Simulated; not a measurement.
**Element substitutions in KI**

Base system: KI in the rock salt structure (space group Fm-3m, No. 225; a = 7.0928 Å).

Each row replaces one element on all its sites; cell and atoms are relaxed.

Method: r2SCAN (PAW; 500 eV plane waves; without spin-orbit coupling), earlier PAW set.

| case | lattice parameter a | band gap |
|---|---|---|
| base | 7.093 Å | 4.58 eV |
| I → Cl | 6.293 Å | 5.83 eV |
| K → Ca | 6.345 Å | zero |
| I → Te | 7.057 Å | zero |

With I present, leaving out spin-orbit coupling can change the band edges. No phonon test of stability was made. As relaxed here, CaI and KTe are hypothetical phases, not in the database extracts checked. All final runs are without spin polarisation. An odd electron count without spin: CaI and KTe.
